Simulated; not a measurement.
The reference is TaC in the rock salt structure (space group Fm-3m, No. 225; a = 4.4759 Å).

The other end (x = 1) is TaSn in the rock salt structure (space group Fm-3m, No. 225; a hypothetical phase, not in the database extracts checked): 22.50 Å³/atom, gap zero; this end may not be an ambient phase.

Method: PBE (PAW; 420 eV plane waves; scalar-relativistic without spin-orbit coupling).

Sn replaces a fraction x of C; each row is one arrangement (x, atoms in the cell, starting space group or random), relaxed within its starting symmetry.

One change was made to it. Results:

The mixing energy comes out as +1.04 eV/atom (to 0.01 eV only: unlike meshes or grids) (against an end that may be hypothetical); the shortest interatomic distance grows by 0.190 Å (2.238 Å → 2.428 Å).

**Question.** Which of these changes matches the shifts?
A. x(Sn) = 0.333, 6 atoms, Immm
B. x(Sn) = 0.75, 8 atoms, Pmmm
C. x(Sn) = 0.25, 8 atoms, Pm-3m
D. x(Sn) = 0.667, 6 atoms, I4/mmm

**Answer.** C, x(Sn) = 0.25, 8 atoms, Pm-3m. For comparison, the mixing energy in the other runs: x(Sn) = 0.667, 6 atoms, I4/mmm gives -0.37 eV/atom; x(Sn) = 0.333, 6 atoms, Immm gives +0.31 eV/atom; x(Sn) = 0.75, 8 atoms, Pmmm gives -0.01 eV/atom.

Each cell is one ordered arrangement of few atoms, which overstates ordering effects compared with a random alloy. In the Pm-3m cell symmetry fixes every atom's site, so only the lattice constant could relax: Ta–Sn and Ta–C distances are forced to be equal, and a distortion that breaks the symmetry may lower the energy. No phonon test of stability was made. The final runs are not spin-polarised. An odd electron count without spin: TaC, TaSn, Ta3Sn2C and Ta3SnC2. TaSn has a high density of states at the Fermi level and may be magnetic at this level. Under x(Sn) = 0.667, 6 atoms, I4/mmm, x(Sn) = 0.333, 6 atoms, Immm and x(Sn) = 0.75, 8 atoms, Pmmm the cell changed shape so far that it is another structure.
